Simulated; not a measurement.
Starting structure for Cl on the 1x1 (0001) surface of hcp Sc, one in a 2x2 cell, started at the site 'bridge Sc-Sc (span 3.3 Å)'.

```xyz
17
Lattice="6.6397 0.0000 0.0000 -3.3198 5.7501 0.0000 0.0000 0.0000 27.0000" Properties=species:S:1:pos:R:3 pbc="T T T"
Sc     1.6599     0.9584     9.6866
Sc     0.0000     3.8334     9.6866
Sc     4.9798     0.9584     9.6866
Sc     3.3198     3.8334     9.6866
Sc     0.0000     1.9167    12.1904
Sc    -1.6599     4.7918    12.1904
Sc     3.3198     1.9167    12.1904
Sc     1.6599     4.7918    12.1904
Sc     1.6599     0.9584    14.8096
Sc     0.0000     3.8334    14.8096
Sc     4.9798     0.9584    14.8096
Sc     3.3198     3.8334    14.8096
Sc     0.0000     1.9167    17.3134
Sc    -1.6599     4.7918    17.3134
Sc     3.3198     1.9167    17.3134
Sc     1.6599     4.7918    17.3134
Cl     0.8300     0.4792    19.5533
```

Level of theory: PBE (plane waves to 420 eV, PAW).

Set-up: 17 atoms, 7.6 Å thick at the start under the adsorbate (thin: gaps and levels are the slab's own); mesh 5x5x1; 0.1 eV smearing; dipole correction on; 8 atoms held, the rest relaxed; start symmetry kept, larger cells not searched; no spin, no spin-orbit, no U, no dispersion correction. Held atoms (counted from 1): 1, 2, 3, 4, 5, 6, 7, 8.

Q: Which atoms move most when this structure relaxes, how far, and what energy is gained?

A: the energy falls by 0.38 eV. At the end it is bonded to 3 Sc. In PBE it is, or lies within 0.03 eV of, the lowest of the starts that converged. Moves over a fifth of the largest (Å, atoms counted from 1):

| atom | Δx | Δy | Δz |
|---|---|---|---|
| Cl17 | -0.82 | -0.47 | -0.37 |

Path of the relaxation:

| step | E − E_final (eV) | largest force component (eV/Å) |
|---|---|---|
| 1 | 0.379 | 1.180 |
| 2 | 0.187 | 0.443 |
| 4 | 0.164 | 0.044 |
| 5 | 0.152 | 0.091 |
| 6 | 0.122 | 0.172 |
| 7 | 0.073 | 0.190 |
| 9 | 0.000 | 0.027 |
| 10 | 0.000 | 0.026 |
